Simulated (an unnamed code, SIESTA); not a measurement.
A SIESTA input for a self-consistent single point of FeCo (Pm-3m, 2 atoms in the cell) (DFT, GGA PBE, numerical atomic orbitals DZP, PseudoDojo PBE standard norm-conserving potentials (rewritten from UPF to PSML)):

```
# files in the folder: Fe.psml Co.psml (PseudoDojo PBE standard)
SystemName  FeCo
SystemLabel FeCo

NumberOfAtoms                2
NumberOfSpecies              2
%block ChemicalSpeciesLabel
  1 26 Fe
  2 27 Co
%endblock ChemicalSpeciesLabel
LatticeConstant              1.0 Bohr
%block LatticeVectors
     5.266273646    0.000000000    0.000000000
     0.000000000    5.266273646    0.000000000
     0.000000000    0.000000000    5.266273646
%endblock LatticeVectors
AtomicCoordinatesFormat      Ang
%block AtomicCoordinatesAndAtomicSpecies
     0.000000000    0.000000000    0.000000000  1
     1.393396000    1.393396000    1.393396000  2
%endblock AtomicCoordinatesAndAtomicSpecies

XC.functional                GGA
XC.authors                   PBE
PAO.BasisSize                DZP
PAO.EnergyShift              0.01 Ry
MeshCutoff                   350 Ry
%block kgrid.MonkhorstPack
   16   0   0  0.0
    0  16   0  0.0
    0   0  16  0.0
%endblock kgrid.MonkhorstPack
OccupationFunction           MP
OccupationMPOrder            0
ElectronicTemperature        0.05 eV
Spin                         polarized
%block DM.InitSpin
  1 +4.00
  2 +3.00
%endblock DM.InitSpin

MaxSCFIterations             150
SCF.Mixer.Method             Pulay
SCF.Mixer.Weight             0.1
SCF.Mixer.History            6
SCF.DM.Tolerance             1.0E-04
Diag.ParallelOverK           true
WriteForces                  true
Charge.Mulliken              end
```

**Question.** Translate this input to the unnamed code.

**Answer.** This is the input that was run; spellings and numerical settings could be chosen otherwise.

Unnamed-code input:
```yaml
crystal:
  lattice:
    - [2.786792, 0.000000, 0.000000]
    - [0.000000, 2.786792, 0.000000]
    - [0.000000, 0.000000, 2.786792]
  atoms:
    - { symbol: Fe, position: [0.000000, 0.000000, 0.000000], spin: 4.0 }
    - { symbol: Co, position: [0.500000, 0.500000, 0.500000], spin: 3.0 }
kpoints:
  mp_grid: { grid: [16, 16, 16] }
hamiltonian:
  xc: pbe
  pseudopotentials: { kind: paw }
magnetization:
  spin_polarized: true
scf:
  occupations: { method: gaussian, width: 0.0037 Ry }
output:
  forces: true
  eigenvalues: true
  stress: true
```

Basis settings and potentials, where a program has them, do not carry over. This input uses DFT, PBE, plane waves, PAW files. The width in Ry is rounded to four decimals. Both were run: pressure 7.80 GPa in SIESTA and 13.42 in the unnamed code; size of the net moment 2.26 μB/atom in SIESTA and 2.21 in the unnamed code. The unnamed code's pressure is the one without its finite-basis correction.

On SIESTA: the starting cell comes from a database of computed structures (which also holds hypothetical and non-ambient phases and stackings), without a prior relaxation at this level. Its lattice was rescaled by a random factor within 2.5 % of one. The magnetic order is the one reached from the typed start; others were not searched systematically. Values carry the incompleteness of an atom-centred basis. With a pressure of about 8 GPa the cell is away from its equilibrium volume at this level.

On the unnamed code: the starting cell comes from a database of computed structures (which also holds hypothetical and non-ambient phases and stackings), without a prior relaxation at this level. Its lattice was rescaled by a random factor within 2.5 % of one. The magnetic order is the one reached from the typed start; others were not searched systematically. With a pressure of about 13 GPa the cell is away from its equilibrium volume at this level.
